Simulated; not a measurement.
The starting structures come from a database of crystals and need not be the phases stable at ambient conditions.

 Where the default PAW files enter, the runs use the earlier of the program's two default sets.

Input:

```
CELL_PARAMETERS angstrom
      4.20360     0.00000     0.00000
      0.00000     4.20360     0.00000
      2.10180    -2.10180     2.97240
ATOMIC_POSITIONS crystal
  Mg 0.00000 0.00000 0.00000
  Te 0.50000 0.50000 0.00000
```

Space group of this cell: Fm-3m, rock salt. The cell is taken as given; by PBEsol its mean pressure is -1.0 GPa.

Computed with PBEsol (plane waves, PAW).

The current runs along the normal of the first two printed vectors; no spin-orbit coupling. Scaled by the factor s: the length along the current (ions clamped). Meshes 10×10×10 and 8×8 across the current in all rows.

| s | mean pressure (GPa) | slowest mid-gap decay constant κ (1/Å) |
|---|---|---|
| 0.97 | 0.6 | ? |
| 1.00 | -1.0 | 0.083 |
| 1.03 | -2.1 | 0.062 |

Task: Take the slope of the slowest mid-gap decay constant κ against ln s from the two given rows, extrapolate to s = 0.97, and say what the run there gives.

Result: Slope = (0.062 − 0.083) / ln 1.03 = -0.710 1/Å. The line gives 0.083 + (-0.710) × ln 0.97 = 0.105 1/Å. The run gives 0.105 1/Å, as the line does.
